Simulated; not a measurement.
**HfN: energy against volume**

HfN (rock salt, Fm-3m, 11.405 Å³/atom at rest, cube axes along x, y and z) under an equal strain ε along all three axes. PBEsol in a plane-wave DFT program (PAW, default set), 420 eV, 22×22×22 Γ-centred mesh, Fermi-Dirac smearing 0.10 eV; ions are relaxed within the symmetry of each cell.

Here V stands for volume and E for E less E0.

```csv
volume (Å³/atom),E less E0 (meV/atom),pressure (GPa)
10.409,?,?
10.734,38.51,19.57
10.899,21.24,14.17
11.066,9.22,9.12
11.234,2.22,4.41
11.405,0.00,0.00
11.577,2.32,-4.11
11.750,8.97,-7.95
11.926,19.73,-11.52
12.103,34.42,-14.85
```

### Question
Fit E against V with the third-order Birch-Murnaghan form, a cubic in V^(-2/3), and predict the withheld value at V = 10.409.

### Answer
With u = V^(-2/3) - 0.197, the rows have u = 0.008507, 0.006427, 0.004375, 0.002363, 0.000365, -0.001595, -0.003518, -0.005426, -0.007298. Least squares gives E = 0.091 - 473.26·u + 582804·u² + 437823·u³. Residuals (row less fit): -0.001, 0.001, 0.008, -0.013, 0.004, -0.007, 0.020, -0.018, 0.005; standard error 0.014 (degrees of freedom: 5). Its minimum lies at u = 0.000406, so V0 = (0.197406)^(-3/2) = 11.40. There d²E/du² = 1167000 and d³E/du³ = 2627000, so B0 = (4/9) × 11.40^(-7/3) × 1167000 × 0.160218 = 284 GPa (the last factor turns the table's units into GPa). At the withheld row, u = 0.012762, so E = 0.091 - 473.26 × 0.012762 + 582804 × 0.012762² + 437823 × 0.012762³ = 89.882 meV/atom. The calculation gives 89.88 meV/atom, which the fit meets to the printed digits. The row lies outside the fitted rows, so this is an extrapolation. From the scatter of the fitted rows alone, a prediction at this place has a standard error of 0.069 meV/atom, so the miss is 0.0 times that.

In a metal these values are sensitive to mesh and smearing; energies are taken to zero smearing, stresses follow the free energy. Other structures, which can take over under pressure, weren't tried. Rows are the converged runs of the series near zero and its far end; series whose fitted rows scatter by over a few per cent of the range, as at a crossing or softening among them, aren't shown in this form.
